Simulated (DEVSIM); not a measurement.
Device: TiN/SiON/n-InP capacitor, at 250 K.

```
layer (left to right)  material  thickness (nm)  Nd (cm⁻³)
---------------------  --------  --------------  ---------
1                          SiON            12.0          -
2                           InP            2400       7e16
```

Metal gate on the left, work function 4.7 eV. Fixed charge at the semiconductor interface 0 cm⁻² (in units of +e); no interface traps.

Constants are typed, rounded textbook-type inputs, not results; the design itself was drawn at random and stands for no fabricated device. Values at 300 K; Nc and Nv go as T^1.5, mobilities as T to minus their exponent, the gap by Varshni's rule with the affinity fixed.

```
parameter         SiON       InP
----------------  ----  --------
gap (eV)             7     1.344
affinity (eV)      1.4      4.38
permittivity       5.5      12.5
Nc (cm⁻³)            -    5.7e17
Nv (cm⁻³)            -    1.1e19
Varshni α (eV/K)     -  0.000363
Varshni β (K)        -       162
```

Simulated with DEVSIM: 1D Poisson equation in equilibrium, Boltzmann statistics, complete ionisation; no quantum confinement or tunnelling. Metal contacts follow the ideal Schottky-Mott rule: no Fermi-level pinning, no interface dipoles.

**Question.** Tabulate band edges, carrier densities and field at -0.7 V on the gate.

**Answer.** Energies count from the Fermi level of the right contact; mesh points crowd at the junctions.

```tsv
x (μm)	Ec (eV)	Ev (eV)	n (cm⁻³)	p (cm⁻³)	field (V/cm)
0.000	4.000	-3.000	< 1e2	< 1e2	-260000
0.001261	3.967	-3.033	< 1e2	< 1e2	-260000
0.003620	3.906	-3.094	< 1e2	< 1e2	-260000
0.007457	3.806	-3.194	< 1e2	< 1e2	-260000
0.01087	3.717	-3.283	< 1e2	< 1e2	-260000
0.01204	0.707	-0.652	2400	590000	-110000
0.01346	0.691	-0.668	5100	280000	-110000
0.01832	0.637	-0.722	61000	23000	-110000
0.02714	0.546	-0.814	4300000	330	-99000
0.04758	0.364	-0.995	2.0e10	< 1e2	-78000
0.09091	0.120	-1.240	1.7e15	< 1e2	-35000
0.2396	0.039	-1.320	7.0e16	< 1e2	≈ 0
0.5094	0.039	-1.320	7.0e16	< 1e2	≈ 0
1.097	0.039	-1.320	7.0e16	< 1e2	≈ 0
1.948	0.039	-1.320	7.0e16	< 1e2	≈ 0
2.200	0.039	-1.320	7.0e16	< 1e2	≈ 0
2.315	0.039	-1.320	7.0e16	< 1e2	≈ 0
2.368	0.039	-1.320	7.0e16	< 1e2	≈ 0
2.397	0.039	-1.320	7.0e16	< 1e2	≈ 0
2.406	0.039	-1.320	7.0e16	< 1e2	≈ 0
2.410	0.039	-1.320	7.0e16	< 1e2	≈ 0
2.412	0.039	-1.320	7.0e16	< 1e2	≈ 0
```
